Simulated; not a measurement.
# PbTe: biaxial strain +1.25 %, plane normal [111], relaxed out of plane

Take PbTe in the rock salt structure (space group Fm-3m, No. 225; a = 6.442 Å) as the base. Axes: x, y, z lie along the cube axes.

Modification: tensile biaxial strain of 1.25 % in the plane normal to [111], as in epitaxy on a mismatched substrate; the out-of-plane cell vector and the atoms relax.

Level of theory: plane-wave PAW DFT at the PBEsol level (unnamed code 420 eV), no spin-orbit coupling. Γ-centred 9×9×9 mesh, Fermi–Dirac width 0.05 eV.

The volume per atom grows by 0.38 Å³, from 33.42 Å³ to 33.80 Å³ and the space group changes from Fm-3m (No. 225) to R-3m (No. 166). The shortest interatomic distance rises by 0.013 Å to 3.234 Å and the energy grows by 2.0 meV/atom. The pressure (mean of the normal stresses, compression positive) falls by 5.04 kbar (0.1 kbar → -5.0 kbar) and the band gap shrinks by 0.142 eV, from 0.65 eV to 0.50 eV. The gap character comes out as indirect, L → T and the smallest direct gap stays essentially unchanged (0.65 eV against 0.66 eV). The electron mass changes from 0.26 mₑ along k, 0.098 mₑ across (at L) to 0.29 mₑ along k, 0.097 mₑ across (at T, the former L point along the strain normal) and the out-of-plane strain amounts to -1.34 %. The ratio −ε⊥/ε∥ amounts to 1.07.

With Pb and Te present, leaving out spin-orbit coupling can change the band edges. Effective masses come from finite differences of ±0.01 Å⁻¹. Along k means along the line from Γ to the band edge. Whether these cells are dynamically stable was not tested. k-point labels follow each cell's own Brillouin zone.
